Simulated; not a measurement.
## BeTe under a change: uniaxial strain ε_yy = −2.26 %

Consider BeTe in the zinc blende structure (space group F-43m, No. 216; a = 5.657 Å). Axes: x, y, z lie along the cube axes.

Perturbation: uniaxial strain ε_yy = −2.26 %, all other strain components held at zero; the atoms relax in the strained cell.

All numbers come from r2SCAN/PAW, no spin-orbit coupling. Γ-centred 10×10×10 mesh, Fermi–Dirac width 0.05 eV.

```csv
quantity,base,changed,shift
volume per atom,22.63 Å³,22.12 Å³,-0.51 Å³
space group,F-43m (No. 216),I-4m2 (No. 119),–
shortest interatomic distance,2.450 Å,2.431 Å,-0.0183 Å
energy relative to the base (free energy F),0 meV/atom,+3.7 meV/atom,+3.7 meV/atom
"pressure (mean of the normal stresses, compression positive)",0.00 GPa,1.42 GPa,+1.42 GPa
band gap,2.38 eV,2.13 eV,-0.25 eV
gap character,–,"indirect, Γ → M",–
smallest direct gap,4.04 eV,3.91 eV,-0.13 eV
electron mass,"2.1 mₑ along k, 0.25 mₑ across (at X)","2.0 mₑ along k, 0.25 mₑ across (at M)",–
hole mass,–,"0.21 mₑ along y, 0.33 mₑ across (at Γ)",–
"valence-band top at Γ (three highest levels, from the VBM)","0.00, 0.00, 0.00 eV","0.00, -0.12, -0.12 eV",–
"stress (xx, yy, zz, yz, xz, xy; compression positive)",–,"(0.95, 2.36, 0.95, 0.00, 0.00, 0.00) GPa",–
```

Final structure:

```
BeTe
1.0
    0.00000     2.76454     2.82847
    2.82847     0.00000     2.82847
    2.82847     2.76454     0.00000
Te Be
1 1
Direct
  0.75000   0.75000   0.75000
  0.00000   0.00000   0.00000
```

Cost of the whole job for the changed cell (relaxation, final SCF and bands): roughly 50 core-seconds.

With Te present, leaving out spin-orbit coupling can change the band edges. Masses are band curvatures over ±0.01 Å⁻¹ around the edge. Along k means along the line from Γ to the band edge. Stability against distortions was not tested. k-point labels follow each cell's own Brillouin zone.
